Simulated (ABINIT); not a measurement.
A self-consistent single point of YFe2 (Fd-3m, 6 atoms in the cell) with ABINIT

Computed with LDA (PW92), norm-conserving pseudopotentials (PseudoDojo nc-sr-04 LDA standard) (plane waves; ABINIT).

Input as run:

```
# YFe2, PseudoDojo nc-sr-04 LDA standard
pp_dirpath "./"
pseudos "Y.upf, Fe.upf"
acell 3*1.0 Angstrom
rprim
        -0.0000000000    3.6745900000    3.6745900000
         3.6745900000    0.0000000000    3.6745900000
         3.6745900000    3.6745900000   -0.0000000000
natom 6
ntypat 2
znucl 39 26
typat 1 1 2 2 2 2
xred
         0.2500000000    0.2500000000    0.2500000000
         0.0000000000    0.0000000000    0.0000000000
         0.6250000000    0.6250000000    0.6250000000
         0.1250000000    0.6250000000    0.6250000000
         0.6250000000    0.6250000000    0.1250000000
         0.6250000000    0.1250000000    0.6250000000
ecut 45
ixc 7
nsppol 2
spinat
      0 0 1
      0 0 1
      0 0 4
      0 0 4
      0 0 4
      0 0 4
occopt 7
tsmear 0.272 eV
nband 65
kptopt 1
ngkpt 5 5 5
nshiftk 1
shiftk 0 0 0
nstep 100
toldfe 1.0e-09
prtwf 0
prtden 0
enunit 1
```

Output, abridged:

```
 Symmetries : space group Fd -3 m (#227); Bravais cF (face-center cubic)

 -outvars: echo values of preprocessed input variables --------
            acell      1.8897261329E+00  1.8897261329E+00  1.8897261329E+00 Bohr
             ecut      4.50000000E+01 Hartree
           enunit           1
              ixc           7
         kptrlatt        5    0    0      0    5    0      0    0    5
          kptrlen      4.91012739E+01
            natom           6
            nband          65
            ngfft          60      60      60
             nkpt          10
           nspden           2
           nsppol           2
            nstep         100
             nsym          48
           ntypat           2
           occopt           7
            rprim     -0.0000000000E+00  3.6745900000E+00  3.6745900000E+00
                       3.6745900000E+00  0.0000000000E+00  3.6745900000E+00
                       3.6745900000E+00  3.6745900000E+00 -0.0000000000E+00
          spgroup         227
           spinat      0.0000000000E+00  0.0000000000E+00  1.0000000000E+00
                       0.0000000000E+00  0.0000000000E+00  1.0000000000E+00
                       0.0000000000E+00  0.0000000000E+00  4.0000000000E+00
                       0.0000000000E+00  0.0000000000E+00  4.0000000000E+00
                       0.0000000000E+00  0.0000000000E+00  4.0000000000E+00
                       0.0000000000E+00  0.0000000000E+00  4.0000000000E+00
           toldfe      1.00000000E-09 Hartree
           tsmear      9.99581651E-03 Hartree
            typat      1  1  2  2  2  2
             xred      2.5000000000E-01  2.5000000000E-01  2.5000000000E-01
                       0.0000000000E+00  0.0000000000E+00  0.0000000000E+00
                       6.2500000000E-01  6.2500000000E-01  6.2500000000E-01
                       1.2500000000E-01  6.2500000000E-01  6.2500000000E-01
                       6.2500000000E-01  6.2500000000E-01  1.2500000000E-01
                       6.2500000000E-01  1.2500000000E-01  6.2500000000E-01
            znucl       39.00000   26.00000

== DATASET  1 ==================================================================

 Exchange-correlation functional for the present dataset will be:
  LDA: Perdew-Wang 92 LSD fit to Ceperley-Alder data - ixc=7
 Citation for XC functional:
  J.P.Perdew and Y.Wang, PRB 45, 13244 (1992)

 Real(R)+Recip(G) space primitive vectors, cartesian coordinates (Bohr,Bohr^-1):
 R(1)=  0.0000000  6.9439688  6.9439688  G(1)= -0.0720049  0.0720049  0.0720049
 R(2)=  6.9439688  0.0000000  6.9439688  G(2)=  0.0720049 -0.0720049  0.0720049
 R(3)=  6.9439688  6.9439688  0.0000000  G(3)=  0.0720049  0.0720049 -0.0720049
 Unit cell volume ucvol=  6.6965832E+02 bohr^3
 Angles (23,13,12)=  6.00000000E+01  6.00000000E+01  6.00000000E+01 degrees

 getcut: wavevector=  0.0000  0.0000  0.0000  ngfft=  60  60  60
         ecut(hartree)=     45.000   => boxcut(ratio)=   2.02329

12 -1012 2 -1 1724                            pspcod,pspxc,lmax,lloc,mmax
     nproj     2     2     2

12 -1012 2 -1 1408                            pspcod,pspxc,lmax,lloc,mmax
     nproj     2     2     2

   8.39062034E+03                                ecore*ucvol(ha*bohr**3)

_setup2: Arith. and geom. avg. npw (full set) are    9651.944    9651.924

--- !BeginCycle
solver: {iscf: 7, nstep: 100, nline: 4, wfoptalg: 0, }
tolerances: {toldfe: 1.00E-09, }
...

     iter   Etot(hartree)     deltaE(h) residm    vres2    magn
 ETOT  1  -581.56352134440    -5.82E+02 2.59E-01 1.03E+03 7.774
 ETOT  2  -578.92547497920     2.64E+00 4.09E-02 5.78E+04 5.590
 ETOT  3  -582.01377084147    -3.09E+00 1.03E-02 1.17E+04 7.058
 ETOT  4  -582.67027602991    -6.57E-01 5.55E-03 1.74E+02 7.273
 ETOT  5  -582.68544954419    -1.52E-02 2.63E-03 2.77E+02 7.045
 ETOT  6  -582.69727057827    -1.18E-02 2.50E-03 4.45E+00 6.885
   [... 4 lines left out ...]
 ETOT 11  -582.69758571107    -6.37E-07 2.86E-04 3.01E-03 6.894
 ETOT 12  -582.69758599958    -2.89E-07 4.30E-04 1.68E-05 6.898
 ETOT 13  -582.69758603463    -3.51E-08 9.21E-05 1.08E-06 6.900
 ETOT 14  -582.69758603502    -3.97E-10 1.05E-04 4.60E-08 6.901
 ETOT 15  -582.69758603504    -1.32E-11 6.12E-05 4.99E-10 6.901

 At SCF step   15, etot is converged :
  for the second time, diff in etot=  1.319E-11 < toldfe=  1.000E-09

 Cartesian components of stress tensor (hartree/bohr^3)
  sigma(1 1)=  4.49928704E-04  sigma(3 2)=  0.00000000E+00
  sigma(2 2)=  4.49928704E-04  sigma(3 1)=  0.00000000E+00
  sigma(3 3)=  4.49928704E-04  sigma(2 1)=  0.00000000E+00

 Integrated electronic and magnetization densities in atomic spheres:
 Radius=ratsph(iatom), smearing ratsm=  0.0000. Diff(up-dn)=approximate z local magnetic moment.
 Atom    Radius    up_density   dn_density  Total(up+dn)  Diff(up-dn)
    1   2.00000     3.690112     3.841210      7.531322    -0.151099
    2   2.00000     3.690112     3.841210      7.531322    -0.151099
    3   2.00000     8.011224     6.035460     14.046684     1.975764
    4   2.00000     8.011224     6.035460     14.046684     1.975764
    5   2.00000     8.011224     6.035460     14.046684     1.975764
    6   2.00000     8.011224     6.035460     14.046684     1.975764
  Sum:             39.425121    31.824260     71.249381     7.600860
 Total magnetization (from the atomic spheres):             7.600860
 Total magnetization (exact up - dn):                       6.900646

 ----iterations are completed or convergence reached----

 reduced coordinates (array xred) for    6 atoms
       0.250000000000      0.250000000000      0.250000000000
       0.000000000000      0.000000000000      0.000000000000
       0.625000000000      0.625000000000      0.625000000000
       0.125000000000      0.625000000000      0.625000000000
       0.625000000000      0.625000000000      0.125000000000
       0.625000000000      0.125000000000      0.625000000000
 cartesian forces (eV/Angstrom) at end:
    1      0.00000000000000     0.00000000000000    -0.00000000000000
    2      0.00000000000000    -0.00000000000000     0.00000000000000
    3     -0.00000000000000     0.00000000000000     0.00000000000000
    4     -0.00000000000000     0.00000000000000     0.00000000000000
    5     -0.00000000000000     0.00000000000000     0.00000000000000
    6     -0.00000000000000     0.00000000000000     0.00000000000000
 frms,max,avg= 1.3814932E-29 3.4401354E-29   0.000E+00  0.000E+00  0.000E+00 e/A
 length scales=  1.889726132886  1.889726132886  1.889726132886 bohr
              =  1.000000000000  1.000000000000  1.000000000000 angstroms
 Fermi (or HOMO) energy (eV) =  10.40308   Average Vxc (eV)= -12.39625
 Eigenvalues (   eV  ) for nkpt=  10  k points, SPIN UP:
 kpt#   1, nband= 65, wtk=  0.00800, kpt=  0.0000  0.0000  0.0000 (reduced coord)
 -76.45584  -76.42099  -76.42099  -76.42099  -43.09704  -42.98071  -42.98071  -42.98071
 -42.94600  -42.94600  -42.85708  -42.85708  -42.85708  -42.82725  -42.82725  -42.82725
 -31.15685  -30.97183  -11.42459  -11.42459  -11.42459  -10.97565  -10.97565  -10.97565
   [... 6 lines left out ...]
 prteigrs : prtvol=0 or 1, do not print more k-points.

 Eigenvalues (   eV  ) for nkpt=  10  k points, SPIN DOWN:
 kpt#   1, nband= 65, wtk=  0.00800, kpt=  0.0000  0.0000  0.0000 (reduced coord)
 -74.37069  -74.33350  -74.33350  -74.33350  -40.97053  -40.84239  -40.84239  -40.84239
 -40.80384  -40.80384  -40.70667  -40.70667  -40.70667  -40.67617  -40.67617  -40.67617
 -31.32159  -31.13329  -11.62327  -11.62327  -11.62327  -11.16511  -11.16511  -11.16511
   [... 6 lines left out ...]
 prteigrs : prtvol=0 or 1, do not print more k-points.

--- !EnergyTerms
comment             : Components of total free energy in Hartree
kinetic             :  2.52397230557063E+02
hartree             :  1.72521241987807E+02
xc                  : -8.60523991453954E+01
Ewald energy        : -3.64928102900999E+02
psp_core            :  1.25297037111754E+01
local_psp           : -5.48750460211908E+02
non_local_psp       : -2.04062165625696E+01
internal            : -5.82689002564827E+02
'-kT*entropy'       : -8.58347021108268E-03
total_energy        : -5.82697586035038E+02
total_energy_eV     : -1.58560076878948E+04
band_energy         : -5.66117675997353E+01
...

-Cartesian components of stress tensor (GPa)         [Pressure= -1.3237E+01 GPa]
- sigma(1 1)=  1.32373573E+01  sigma(3 2)=  0.00000000E+00
- sigma(2 2)=  1.32373573E+01  sigma(3 1)=  0.00000000E+00
- sigma(3 3)=  1.32373573E+01  sigma(2 1)=  0.00000000E+00

 Calculation completed.
```

The run converged in 15 iterations.

The starting cell comes from a database of computed structures (which also holds hypothetical and non-ambient phases and stackings), without a prior relaxation at this level. The magnetic order is the one reached from the typed start; others were not searched systematically. With a pressure of about -13 GPa the cell is away from its equilibrium volume at this level.

Cost on one core of a shared machine: roughly 20 min.
